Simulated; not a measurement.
LiH (rock salt), cut as (100) film, 4 layers, bare; geometry relaxed with PBE. The relaxation kept the symmetry of its start, so a lower minimum of less symmetry isn't excluded. The in-plane lattice is held at the bulk value. The smallest surface cell admits no reconstruction. With PBE the gap on the k-mesh of the run is 2.57 eV. k-points: Γ-centred 9×9×1 mesh; occupations: Fermi-Dirac, 0.020 eV; spin polarisation not allowed. Scalar-relativistic, no spin-orbit coupling.

What gap does HSE06 give on the same geometry and mesh?

3.44 eV, wider by 0.87 eV.
